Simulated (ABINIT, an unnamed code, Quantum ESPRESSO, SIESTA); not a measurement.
# One structure in several programs: NbN (Fm-3m, 2 atoms in the cell)

Self-consistent single point.

```
NbN
1.0
    0.00000     2.21444     2.21444
    2.21444     0.00000     2.21444
    2.21444     2.21444     0.00000
Nb N
1 1
Direct
  0.50000   0.50000   0.50000
  0.00000   0.00000   0.00000
```

All programs got the same cell, k-point mesh and kind of occupations (in the unnamed code's words: kpoints.mp_grid.grid = 13 13 13; scf.occupations.method = gaussian; scf.occupations.width = 0.05 eV); potentials, basis and cutoffs are each program's usual ones.

```json
[
 {"code": "Quantum ESPRESSO", "model": "PBE, SSSP 1.1.2 efficiency (PBE) pseudopotentials", "pressure (GPa)": "-1.77", "k-points": "84", "cutoff": "50 Ry"},
 {"code": "unnamed code", "model": "PBE, PAW files", "pressure (GPa)": "-1.92", "k-points": "84", "cutoff": "default"},
 {"code": "ABINIT", "model": "PBE, norm-conserving pseudopotentials (PseudoDojo nc-sr-05 PBE standard)", "pressure (GPa)": "-1.37", "k-points": "84", "cutoff": "84 Ry"},
 {"code": "SIESTA", "model": "GGA PBE, numerical atomic orbitals TZP, PseudoDojo PBE standard norm-conserving potentials (rewritten from UPF to PSML)", "pressure (GPa)": "0.80", "k-points": "1099", "cutoff": "grid 350 Ry"}
]
```

The spread over the programs that give each value: pressure within 2.72 GPa.

The starting cell comes from a database of computed structures (which also holds hypothetical and non-ambient phases and stackings), without a prior relaxation at this level. Its lattice was rescaled by a random factor within 2.5 % of one. On the unnamed code's run: Spin polarisation is off.

Why do the programs differ, and what cannot be compared?

Differences of this kind can come from the potentials, where these differ, and from what each basis and cutoff leave unconverged. The zero of total energies and Fermi levels follows the potentials and each program's conventions, so they are not compared here. SIESTA uses small atom-centred bases, whose incompleteness enters pressures, forces and empty levels differently from a plane-wave cutoff. The unnamed code's pressure is given at a fixed set of plane waves, as the other plane-wave codes print theirs; with its correction for the finite basis it is -1.67 GPa (the shift of 0.24 GPa shows how far the cutoff is from converged). The programs reduce the same mesh by symmetry to different extents, which changes the work and not the result. In the pressure, SIESTA (by 2.57) lies more than 1 GPa from the median of the plane-wave programs.

Left out of this page: GPAW, Elk and FLEUR (not drawn, or without a comparable value).

The unnamed code is an electronic-structure program.

Keys are those of the unnamed code.
